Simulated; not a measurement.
**Cs2NaBiF6 with two functionals, uniaxial strain ε_yy = +0.46 %**

The reference is Cs₂NaBiF₆ (space group Fm-3m, No. 225; a = 9.352 Å). Axes: x, y, z lie along the cube axes.

(Cell as relaxed with PBE.)

Levels (PAW, earlier PAW set): PBE (420 eV, spin-orbit coupling left out); PBEsol (420 eV, no spin-orbit coupling).

Each level relaxes its own structure.

```
base                      PBE    PBEsol
-------------------  --------  --------
volume per atom      20.45 Å³  19.16 Å³
lattice parameter a   9.352 Å   9.152 Å
band gap              5.04 eV   4.97 eV
```

The change: uniaxial strain ε_yy = +0.46 %, all other strain components held at zero, atoms relaxed at fixed cell.

| quantity | PBE | PBEsol |
|---|---|---|
| smallest direct gap | 5.16 eV | (withheld) |
| valley order (the lowest conduction-band minima on the path, energy above the VBM, named in the base's zone) | a point along [111], about 0.3 Å⁻¹ from Γ 5.04 eV; a point along [101], about 0.2 Å⁻¹ from Γ 5.05 eV; a point along [010], about 0.1 Å⁻¹ from Γ 5.06 eV; a point along [100], about 0.1 Å⁻¹ from Γ 5.07 eV | (withheld) |
| shift of the gap caused by the change | 0.00 eV | (withheld) |
| shortest interatomic distance | 2.289 Å | (withheld) |

Task: Predict the PBEsol column.

Result: 
- smallest direct gap, PBEsol: 5.16 eV
- valley order (the lowest conduction-band minima on the path, energy above the VBM, named in the base's zone), PBEsol: a point along [010], about 0.1 Å⁻¹ from Γ 4.96 eV; a point along [111], about 0.1 Å⁻¹ from Γ 4.96 eV
- shift of the gap caused by the change, PBEsol: -0.01 eV
- shortest interatomic distance, PBEsol: 2.260 Å

They order the valleys differently; PBE's shortest interatomic distance lies 0.029 Å above PBEsol's (1.3 %); the two agree on the smallest direct gap. Neither level is exact; PBEsol is the comparison here, not a measurement.

With Bi present, leaving out spin-orbit coupling can change the band edges. No phonon test of stability was made.
